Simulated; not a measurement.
The reference is Pt in the fcc (Cu type) structure (space group Fm-3m, No. 225; a = 3.972 Å; relaxed with 0.1 eV smearing). Axes: x, y, z lie along the cube axes.

Level of theory: PBE, PAW, cutoff 420 eV, scalar-relativistic without spin-orbit coupling.

Base values:

```
Quantity            Value
---------------  --------
Volume per atom  15.67 Å³
```

Modification: tensile biaxial strain of 1.50 % in the plane normal to [001], as in epitaxy on a mismatched substrate; the out-of-plane cell vector and the atoms relax.

Q: Estimate the effect on the energy relative to the base and volume per atom.

A: The energy goes up by 4.3 meV/atom; the volume per atom increases by 0.127 Å³ (15.67 Å³ → 15.79 Å³).

Stability against distortions was not tested. The final runs are not spin-polarised.
